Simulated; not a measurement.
Seebeck coefficient (μV/K, mean over directions) of p-type ZnS (F-43m) against carrier density, PBEsol with spin-orbit coupling, rigid bands. Computed gap 2.07 eV; densities at which minority carriers matter at this gap, or further valleys turn the trend, are left out. Conductivity mass 0.84 mₑ (harmonic mean over directions), N_v = 4.8e19 cm⁻³ at 300 K.

```tsv
hole density	300 K	500 K
1e16 cm⁻³	975	1053
1e17 cm⁻³	777	855
1e18 cm⁻³	579	656
3e18 cm⁻³	484	562
1e19 cm⁻³	383	459
3e19 cm⁻³	[?]	366
1e20 cm⁻³	201	[?]
3e20 cm⁻³	128	[?]
1e21 cm⁻³	65	102
```

Complete the blanks.


- 3e19 cm⁻³, 300 K: 292
- 1e20 cm⁻³, 500 K: 266
- 3e20 cm⁻³, 500 K: 182

Rigid bands with a gap fixed in temperature, one relaxation time for all states, no polarons or phonon drag, and whether or not such doping can be reached.
